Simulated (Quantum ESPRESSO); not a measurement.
Input and output of a self-consistent single point for the (001) slab of Zr (cut from a parent of space group no. 194; 4 atoms in the cell) (Quantum ESPRESSO).

Level of theory: PBE, SSSP 1.1.2 efficiency (PBE) pseudopotentials (plane waves; Quantum ESPRESSO).

The change in words: lattice scaled in the plane by 0.97; ecutwfc: 40 Ry → 24 Ry; ecutrho: 320 Ry → 192 Ry. Reference geometry:
```
Zr
1.0
    3.26900     0.00000     0.00000
   -1.63450     2.83104     0.00000
    0.00000     0.00000    21.76890
Zr
4
Direct
  0.00000   0.00000   0.67844
  0.00000   0.00000   0.44052
  0.33333   0.66667   0.32156
  0.66667   0.33333   0.55948
```

Reference input (self-consistent single point, DFT, PBE, plane waves, SSSP 1.1.2 efficiency (PBE) pseudopotentials): ecutwfc = 40 Ry; ecutrho = 320 Ry; occupations = smearing; smearing = cold; degauss = 0.019992 Ry; potentials = {Zr: Zr_pbe_v1.uspp.F.UPF}; K_POINTS = automatic 9 9 1 0 0 0; conv_thr = 1e-11 Ry; mixing_beta = 0.5. This run's input differs from it in these lines:

```diff
@@ -10,8 +10,8 @@
  ibrav = 4
- celldm(1) = 6.17751778
- celldm(3) = 6.6591890957
+ celldm(1) = 5.99219246
+ celldm(3) = 6.8651431527
  nat = 4
  ntyp = 1
- ecutwfc = 40
- ecutrho = 320
+ ecutwfc = 24
+ ecutrho = 192
  occupations = 'smearing'
```

Output (repeated stretches shortened):

```
     Self-consistent Calculation

     iteration #  1     ecut=    24.00 Ry     beta= 0.50

     negative rho (up, down):  2.348E-01 0.000E+00

     total energy              =    -393.75457010 Ry
     estimated scf accuracy    <       4.04718948 Ry

     iteration #  2     ecut=    24.00 Ry     beta= 0.50

     negative rho (up, down):  2.352E-01 0.000E+00

     total energy              =    -391.88609740 Ry
     estimated scf accuracy    <     151.83100324 Ry

     iteration #  3     ecut=    24.00 Ry     beta= 0.50

     negative rho (up, down):  2.352E-01 0.000E+00

     total energy              =    -395.94448984 Ry
     estimated scf accuracy    <      33.02268699 Ry

   [... 20 blocks of this kind left out ...]

     iteration # 24     ecut=    24.00 Ry     beta= 0.50

     negative rho (up, down):  2.403E-01 0.000E+00

     total energy              =    -396.47174381 Ry
     estimated scf accuracy    <          1.6E-11 Ry

     iteration # 25     ecut=    24.00 Ry     beta= 0.50

     negative rho (up, down):  2.403E-01 0.000E+00
     End of self-consistent calculation

     the Fermi energy is     4.8943 ev

!    total energy              =    -396.47174381 Ry
     estimated scf accuracy    <          7.2E-13 Ry
     smearing contrib. (-TS)   =      -0.00342850 Ry
     internal energy E=F+TS    =    -396.46831531 Ry

     convergence has been achieved in  25 iterations

     negative rho (up, down):  2.403E-01 0.000E+00

     Forces acting on atoms (cartesian axes, Ry/au):

     atom    1 type  1   force =     0.00000000    0.00000000   -0.00946251
     atom    2 type  1   force =     0.00000000    0.00000000   -0.01870927
     atom    3 type  1   force =     0.00000000   -0.00000000    0.00888217
     atom    4 type  1   force =     0.00000000    0.00000000    0.01928961

     Total force =     0.029842     Total SCF correction =     0.000005

     negative rho (up, down):  2.403E-01 0.000E+00
          total   stress  (Ry/bohr**3)                   (kbar)     P=       -5.12
  -0.00003231  -0.00000000   0.00000000           -4.75       -0.00        0.00
  -0.00000000  -0.00003231   0.00000000           -0.00       -4.75        0.00
   0.00000000   0.00000000  -0.00003980            0.00        0.00       -5.86

   JOB DONE.
```

The run converged in 25 iterations. Against the reference run the free energy goes down by 29.3 meV/atom and the largest force goes from 0.599 to 0.496 eV/Å. Both differences mix the strain with the change of cutoff, so neither is the effect of the strain alone.

The starting cell was generated: these elements placed on a structure prototype, without a prior relaxation; it need not be a known phase or ordering of this composition. Here the layers are stacked as in double hcp (ABAC), not as in the hcp ground state of Zr, which has the same space group. The slab is cut from that crystal, and its faces are unrelaxed. Its lattice was rescaled in the plane by a random factor within 2.5 % of one. For this run, on top of that: lattice scaled in the plane by 0.97. The two faces of this cut differ, and no dipole correction was used.

Cost on one core of a shared machine: roughly 30 s.
